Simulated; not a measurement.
Output of an unnamed-code run (abridged):

```
WARN basis.ecutwfc = 420 eV, the default
WARN dft: RAYON_NUM_THREADS=1 ignored (pool sized by the plan → 1); use --threads N
Pseudopotentials: kind: paw
Pseudopotential: Fe, paw, valence charge 16
Pseudopotential: Co, paw, valence charge 17
Crystal: 2 atoms, lattice volume = 21.643 Å³
Basis set: ecut = 420 eV, 437 PW (Γ), exchange–correlation on 40×40×40 points (8 copies of the dense FFT grid, shifted against one another)
Bands: 24, of which v1, the nominal top of the filled ones, is band 17 counted from 1 (16 counted from 0)
Symmetry: 48 space group operations
Space group: Pm-3m (ITA 221), of the structure as read, at distance tolerance 2.8e-5 Å
Magnetic group: BNS 221.92 (UNI 1594), of the structure as read, at distance tolerance 2.8e-5 Å
k-points: 165 of 4096
Initial density: superposition of atomic densities (chi_scale 0.1, normalization cell)
Starting moments: Σ|m| = 7 μB on 2 of 2 sites
Initial wavefunctions: pseudopotential atomic-orbital guess
Eigensolver: davidson
Functional: x = pbe(κ = 0.804, μ = 0.2195149727645171), c = pbe(β = 0.06672455060314922)
SCF iter   1: F=—  HF=-9606.559156 eV  |F-HF|=—  |Δ(HF+E_count)|=         —  Δρ=1.64e-1 (↑1.64e-1 ↓6.35e-2)  dr2=2.48e0  dr2_m=2.14e0  M=4.732 μB ∫|m|=4.812 μB  β_m=0.30  ethr=3.10e-3  ⟨swp⟩=5.3  Hψ=29425  notcnv=0
Mixer restart at iter 1: flushing history
all-band conjugate gradients solve this SCF's bands
preconditioner: auto → none
SCF iter   2: F=—  HF=-9605.661136 eV  |F-HF|=—  |Δ(HF+E_count)|=   8.98e-1  Δρ=8.28e-2 (↑8.28e-2 ↓5.97e-2)  dr2=2.80e-1  dr2_m=9.41e-1  M=4.726 μB ∫|m|=4.836 μB  β_m=0.46  ethr=3.10e-3  ⟨swp⟩=2.8  Hψ=14569  notcnv=0  defer=670
SCF iter   3: F=—  HF=-9606.458538 eV  |F-HF|=—  |Δ(HF+E_count)|=   7.97e-1  Δρ=4.60e-2 (↑4.60e-2 ↓2.77e-2)  dr2=3.37e-1  dr2_m=1.72e-1  M=4.585 μB ∫|m|=4.757 μB  β_m=0.47  ethr=8.49e-4  ⟨swp⟩=2.8  Hψ=13355  notcnv=0  defer=670
SCF iter   4: F=—  HF=-9606.657140 eV  |F-HF|=—  |Δ(HF+E_count)|=   1.99e-1  Δρ=4.08e-2 (↑2.30e-2 ↓4.08e-2)  dr2=5.29e-1  dr2_m=5.54e-2  M=4.497 μB ∫|m|=4.695 μB  β_m=0.37  ethr=8.49e-4  ⟨swp⟩=3.3  Hψ=16755  notcnv=0  defer=664
SCF iter   5: F=—  HF=-9606.696569 eV  |F-HF|=—  |Δ(HF+E_count)|=   3.94e-2  Δρ=9.54e-3 (↑2.75e-3 ↓9.54e-3)  dr2=1.75e-2  dr2_m=3.67e-3  M=4.458 μB ∫|m|=4.685 μB  β_m=0.68  ethr=8.49e-4  ⟨swp⟩=2.5  Hψ=12259  notcnv=0  defer=668
SCF iter   6: F=—  HF=-9606.711358 eV  |F-HF|=—  |Δ(HF+E_count)|=   1.48e-2  Δρ=4.56e-3 (↑3.05e-3 ↓4.56e-3)  dr2=6.19e-3  dr2_m=2.53e-4  M=4.417 μB ∫|m|=4.656 μB  β_m=0.62  ethr=5.31e-5  ⟨swp⟩=2.1  Hψ=16917  notcnv=0  defer=671
SCF iter   7: F=—  HF=-9606.712631 eV  |F-HF|=—  |Δ(HF+E_count)|=   1.27e-3  Δρ=9.62e-4 (↑9.07e-4 ↓9.62e-4)  dr2=3.66e-4  dr2_m=9.01e-6  M=4.425 μB ∫|m|=4.662 μB  β_m=0.81  ethr=1.88e-5  ⟨swp⟩=2.1  Hψ=12427  notcnv=0  defer=675
SCF iter   8: F=—  HF=-9606.712700 eV  |F-HF|=—  |Δ(HF+E_count)|=   6.86e-5  Δρ=1.98e-4 (↑1.22e-4 ↓1.98e-4)  dr2=1.17e-5  dr2_m=1.18e-6  M=4.428 μB ∫|m|=4.663 μB  β_m=0.81  ethr=1.11e-6  ⟨swp⟩=2.0  Hψ=12964  notcnv=0  defer=675
SCF iter   9: F=—  HF=-9606.712699 eV  |F-HF|=—  |Δ(HF+E_count)|=   7.08e-7  Δρ=2.47e-5 (↑2.47e-5 ↓2.34e-5)  dr2=9.41e-8  dr2_m=9.05e-8  M=4.428 μB ∫|m|=4.663 μB  β_m=0.90  ethr=3.56e-8  ⟨swp⟩=2.0  Hψ=10774  notcnv=0  defer=675
SCF iter  10: F=—  HF=-9606.712699 eV  |F-HF|=—  |Δ(HF+E_count)|=   3.14e-8  Δρ=5.25e-6 (↑4.31e-6 ↓5.25e-6)  dr2=1.93e-9  dr2_m=4.09e-9  M=4.428 μB ∫|m|=4.663 μB  β_m=0.95  ethr=2.85e-10  ⟨swp⟩=2.4  Hψ=13054  notcnv=0  defer=675
SCF iter  11: F=-9606.712699 eV  HF=-9606.712699 eV  |F-HF|=2.04e-8  |Δ(HF+E_count)|=   2.42e-9  Δρ=8.09e-6 (↑2.64e-6 ↓8.09e-6)  dr2=2.14e-8  dr2_m=1.58e-9  M=4.428 μB ∫|m|=4.663 μB  ethr=5.86e-12  ⟨swp⟩=4.9  Hψ=28802  notcnv=0
SCF 1 converged in 11 iterations: F = -9606.712699 eV  dr2 = 2.14e-8
SCF converged after 11 iterations
Magnetization: 4.4280 μB (18.7140 up, 14.2860 down)
Absolute magnetization: 4.6640 μB (∫|ρ↑−ρ↓|, with the PAW one-centre terms)
Spin contamination: 0.0715 ħ² per cell (⟨S²⟩ above its minimum at these occupations)
Per-site moments (μB) at R_I (Å): [(2.712882435334821, 0.995540975163588), (1.8011801821509223, 0.995540975163588)]
Free energy (F): -9606.712699 eV
Harris-Foulkes:  -9606.712699 eV  (|F-HF|=2.04e-8)
Internal energy: -9606.710689 eV  (E = F + TS)
E sigma→0 (E₀):  -9606.711694 eV
Entropy (-TS):   -0.002010 eV (-1.005 meV/atom)
Fermi energy:    19.753542 eV
--- Per-component energies (eV) ---
  E_band       = -437.722420
  E_kinetic    = 804.748052
  E_local      = -4836.706337  (includes V_loc(G=0)·N_el)
  E_nonlocal   = 673.847618
  E_hartree    = 2033.286000
  E_xc         = -277.485961
  E_vxc        = -357.793245  (∫ρ·V_xc dr)
  E_paw        = -2882.301156  (= ΣΔE_a)
  E_vpaw       = -788.392788  (= ΣTr[D̂ρ^β])
  E_aug_tail   = 0.000873  (compensation charges beyond the density's cutoff)
  E_ewald      = -5122.099778
  E_smearing   = -0.002010  (= −TS)
  E_closure    = 0.000000  (closes the sum)
  Σ components = -9606.712699   (vs F -9606.712699, Δ=0.00e0)
--- Forces (eV/Å), atoms counted from 1 ---
  atom   1  Fe    -0.00000000     0.00000000     0.00000000
  atom   2  Co     0.00000000     0.00000000     0.00000000
  max |Σ_I F_I| component: 2.62e-28 eV/Å
--- Stress (GPa, compression-positive) ---
       13.573937       0.000000       0.000000
        0.000000      13.573937       0.000000
        0.000000       0.000000      13.573937
  P = ⅓ Tr σ = 13.5739 GPa (135.739 kbar)
  The stress holds the Pulay correction. Without it, at fixed plane waves, as pw.x and ABINIT print it: P = 13.4177 GPa
--- Band table (eV; the first three rows and the last of 330) ---
  k-point 0 ↑: bands = ["-76.7864", "-69.1798", "-40.0249", "-40.0249", "-40.0249", "-35.1789", "-35.1789", "-35.1789", "10.2404", "13.9846", "13.9846", "16.5386", "16.5386", "16.5386", "17.7720", "17.7720", "18.9755", "18.9755", "18.9755", [...]
  k-point 1 ↑: bands = ["-76.7863", "-69.1796", "-40.0266", "-40.0246", "-40.0246", "-35.1821", "-35.1789", "-35.1789", "10.3242", "14.0197", "14.0210", "16.5378", "16.5378", "16.5610", "17.7356", "17.7864", "18.9063", "18.9063", "18.9511", [...]
  k-point 2 ↑: bands = ["-76.7858", "-69.1789", "-40.0316", "-40.0238", "-40.0238", "-35.1911", "-35.1787", "-35.1787", "10.5727", "14.1237", "14.1242", "16.5377", "16.5377", "16.6274", "17.6275", "17.8288", "18.7139", "18.7139", "18.8789", [...]
  k-point 164 ↓: bands = ["-74.5534", "-65.9644", "-37.9008", "-37.9008", "-37.9008", "-32.1333", "-32.1333", "-32.1333", "16.8480", "16.8480", "16.8480", "17.2436", "17.2436", "17.2436", "20.3823", "20.3823", "21.3407", "21.3407", "28.5358", [...]
```

The structure:

```xyz
2
Lattice="2.7868 0.0000 0.0000 0.0000 2.7868 0.0000 0.0000 0.0000 2.7868" Properties=species:S:1:pos:R:3 pbc="T T T"
Fe     0.0000     0.0000     0.0000
Co     1.3934     1.3934     1.3934
```
Moments meant for the start (each program seeds them in its own way; μB, in the order of the atoms Fe Co): 4.0 3.0.

Problem. Reconstruct the input of this run.

Solution. Other spellings and defaults could give the same log, and not every line can be read from it. The input that was run (DFT, PBE, plane waves, default PAW files):

Unnamed-code input:
```yaml
crystal:
  lattice:
    - [2.786792, 0.000000, 0.000000]
    - [0.000000, 2.786792, 0.000000]
    - [0.000000, 0.000000, 2.786792]
  atoms:
    - { symbol: Fe, position: [0.000000, 0.000000, 0.000000], spin: 4.0 }
    - { symbol: Co, position: [0.500000, 0.500000, 0.500000], spin: 3.0 }
kpoints:
  mp_grid: { grid: [16, 16, 16] }
hamiltonian:
  xc: pbe
  pseudopotentials: { kind: paw }
magnetization:
  spin_polarized: true
scf:
  occupations: { method: gaussian, width: 0.0037 Ry }
output:
  forces: true
  eigenvalues: true
  stress: true
```

The starting cell comes from a database of computed structures (which also holds hypothetical and non-ambient phases and stackings), without a prior relaxation at this level. Its lattice was rescaled by a random factor within 2.5 % of one. The magnetic order is the one reached from the typed start; others were not searched systematically. With a pressure of about 14 GPa the cell is away from its equilibrium volume at this level. The unnamed code's pressure includes its estimate of the finite-basis (Pulay) stress.

The unnamed code is an electronic-structure program.
